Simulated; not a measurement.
Gap of rock salt GaN, (001) cell, strained to TaN (GaN held in this type, which need not be the stable form; held in plane at the lattice of TaN), on one geometry relaxed at PBE.

Levels used, each named beside its values: PBE (plane waves to 420 eV, PAW); r2SCAN (plane waves to 500 eV, PAW); HSE06 (plane waves to 420 eV, PAW). Geometries and values that name no level are of the first. Spin–orbit coupling is left out; PBE gaps are too small against experiment. Its k-point mesh 10×10×8, Fermi–Dirac width 0.01 eV. HSE06 ran on meshes of its own (6×6×5); its edges and gaps are taken over the mesh and over extra points off it, mostly where PBE has its edges.

```tsv
level	gap (eV)
PBE	0.00
r2SCAN	?
HSE06	1.04
```

### Question
Some entries are withheld; supply them.

### Answer

- r2SCAN, gap (eV): 0.41
